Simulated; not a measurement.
```xyz
20
Lattice="4.0292 0.0000 0.0000 0.0000 4.0292 0.0000 0.0000 0.0000 30.4818" Properties=species:S:1:pos:R:3 pbc="T T T"
Mg     0.0000     0.0000     0.0829
S      2.0146     0.0000     1.5135
Mg     2.0146     2.0146     2.9391
S      0.0000     2.0146     4.3623
Mg     0.0000     0.0000     5.7858
S      2.0146     0.0000     7.2093
Mg     2.0146     2.0146     8.6325
S      0.0000     2.0146    10.0580
Mg     0.0000     0.0000    11.4887
Se     2.0146     0.0000    13.0740
Mg     2.0146     2.0146    14.6622
Se     0.0000     2.0146    16.2532
Mg     0.0000     0.0000    17.8442
Se     2.0146     0.0000    19.4354
Mg     2.0146     2.0146    21.0267
Se     0.0000     2.0146    22.6179
Mg     0.0000     0.0000    24.2091
Se     2.0146     0.0000    25.8002
Mg     2.0146     2.0146    27.3912
Se     0.0000     2.0146    28.9794
```

Methods: PBE (plane waves to 420 eV, PAW); HSE06 (plane waves to 420 eV, PAW). Geometries and values that name no level are of the first. Scalar-relativistic, without spin–orbit coupling; PBE gaps are too small against experiment. Its k-point mesh 6×6×1, Fermi–Dirac width 0.01 eV. HSE06 ran on meshes of its own (5×5×4, 5×5×3); its edges and gaps are taken over the mesh and over extra points off it, mostly where PBE has its edges.

Q: This cell holds two materials in layers. Name them, and give its gap and band alignment.

A: A (001) superlattice of 4 double layers of MgS and 6 of MgSe (both in the zinc blende type), in-plane lattice that of MgS; the cell holds Mg10S4Se6 (MgS and MgSe held in this type, which need not be the stable form). Offsets are the edge of MgSe less that of MgS.
* **strain of bulk MgSe held on this lattice, in plane and along the normal**: -4.95 %, then +6.15 %
* **PBE gap of the superlattice over the mesh and listed points off it**: 2.60 eV
* **valence offset, MgSe less MgS (PBE)**: +0.70 eV
* **valence offset, MgSe less MgS (HSE06 edges on the PBE line-up)**: +0.79 eV
